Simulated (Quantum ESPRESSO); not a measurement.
Density of states of CdIn2S4 (Fd-3m, 14 atoms in the cell).

```yaml
crystal:
  lattice:
    - [0.00000, 5.34451, 5.34451]
    - [5.34451, 0.00000, 5.34451]
    - [5.34451, 5.34451, 0.00000]
  atoms:
    - { symbol: Cd, position: [0.00000, 0.00000, 0.00000] }
    - { symbol: Cd, position: [0.25000, 0.25000, 0.25000] }
    - { symbol: In, position: [0.62500, 0.62500, 0.12500] }
    - { symbol: In, position: [0.62500, 0.12500, 0.62500] }
    - { symbol: In, position: [0.62500, 0.62500, 0.62500] }
    - { symbol: In, position: [0.12500, 0.62500, 0.62500] }
    - { symbol: S, position: [0.38462, 0.38462, 0.84614] }
    - { symbol: S, position: [0.86538, 0.40386, 0.86538] }
    - { symbol: S, position: [0.38462, 0.38462, 0.38462] }
    - { symbol: S, position: [0.40386, 0.86538, 0.86538] }
    - { symbol: S, position: [0.38462, 0.84614, 0.38462] }
    - { symbol: S, position: [0.86538, 0.86538, 0.40386] }
    - { symbol: S, position: [0.84614, 0.38462, 0.38462] }
    - { symbol: S, position: [0.86538, 0.86538, 0.86538] }
```

Computed with PBEsol, GBRV 1.5 ultrasoft (PBESOL) pseudopotentials (plane waves; Quantum ESPRESSO 7.5).

SCF settings: ecutwfc = 40 Ry; ecutrho = 200 Ry; occupations = smearing; smearing = gaussian; degauss = 0.000734986 Ry; potentials = {Cd: cd_pbesol_v1.uspp.F.UPF, In: in_pbesol_v1.4.uspp.F.UPF, S: s_pbesol_v1.4.uspp.F.UPF}; K_POINTS = automatic 3 3 3 0 0 0; conv_thr = 1e-10 Ry. Keys of the DOS step: nscf.calculation = nscf; nscf.verbosity = high; nscf.occupations = tetrahedra_opt; nscf.nbnd = 75; nscf.startingwfc = random; nscf.diago_thr_init = 1e-06; nscf.diagonalization = cg; nscf.K_POINTS = automatic 5 5 5 0 0 0; dos.x.fildos = dos.dat; dos.x.Emin = -15 eV; dos.x.Emax = 30 eV; dos.x.DeltaE = 0.1 eV.

The starting cell comes from a database of computed structures (which also holds hypothetical and non-ambient phases and stackings), without a prior relaxation at this level. Its lattice was rescaled by a random factor within 2.5 % of one.

Total DOS (both spins), as means of the tabulated values in each energy bin; the zero is the program's Fermi level or highest filled level, and the curve is cut to this window:

(E (eV), states/eV/cell): (-7.75, 48.4); (-7.25, 0.00); (-6.75, 0.00); (-6.25, 0.00); (-5.75, 6.24); (-5.25, 3.79); (-4.75, 5.07); (-4.25, 3.50); (-3.75, 7.85); (-3.25, 7.19); (-2.75, 8.48); (-2.25, 6.87); (-1.75, 11.0); (-1.25, 8.26); (-0.75, 12.7); (-0.25, 2.69); (0.25, 0.00); (0.75, 0.00); (1.25, 0.02); (1.75, 0.27); (2.25, 1.95); (2.75, 4.80)

The gap on the 5 5 5 mesh of the DOS step is 1.46 eV. With this coarse mesh and energies sampled every 0.1 eV, the heights of the bins are rough.
